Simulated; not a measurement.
Consider YOF (space group P4/nmm, No. 129; a = 3.811 Å, c = 5.421 Å; a cell from a computed database, its experimental status unchecked).

The other end (x = 1) is YTeF (space group P4/nmm, No. 129; a hypothetical phase, not in the database extracts checked): 24.03 Å³/atom, gap zero; this end may not be an ambient phase.

Computed with PBEsol (PAW; 420 eV plane waves; no spin-orbit coupling).

Before the change:

The band gap is 5.03 eV. The volume per atom is 13.12 Å³.

It is then changed as follows: Te replaces 25.0 % of the O, ordered in a cell of 12 atoms (starting symmetry I-42m) and fully relaxed.

Tabulated Pauling electronegativity and covalent radius: O 3.44, 0.66 Å; Te 2.10, 1.38 Å.

Starting cell:

```
CELL_PARAMETERS angstrom
     -4.05848    -4.05848     0.00000
     -4.05848     4.05848     0.00000
      4.05848     0.00000    -5.77356
ATOMIC_POSITIONS crystal
  Y  0.39431 0.39431 0.28862
  Y  0.89431 0.89431 0.28862
  Y  0.60569 0.10569 0.71138
  Y  0.10569 0.60569 0.71138
  Te 0.75000 0.75000 0.50000
  O  0.25000 0.25000 0.50000
  O  0.25000 0.75000 0.50000
  O  0.75000 0.25000 0.50000
  F  0.50000 0.00000 0.00000
  F  0.00000 0.50000 0.00000
  F  0.00000 0.00000 0.00000
  F  0.50000 0.50000 0.00000
```

Problem. How does this affect the gap character, mixing energy, band gap and volume per atom?

Solution. The gap character (in this cell's own zone, which can be folded) is indirect, M → Γ; the mixing energy amounts to +0.31 eV/atom (to 0.01 eV only: unlike meshes or grids) (against an end that may be hypothetical); the band gap decreases by 3.40 eV to 1.63 eV; the volume per atom goes up by 3.38 Å³ (13.12 Å³ → 16.50 Å³).

Each cell is one ordered arrangement of few atoms, which overstates ordering effects compared with a random alloy. With Te present, leaving out spin-orbit coupling can change the band edges. Stability against distortions was not tested. The final runs are not spin-polarised. The zero or small gap of YTeF can change with the level of theory. k-point labels follow each cell's own Brillouin zone.
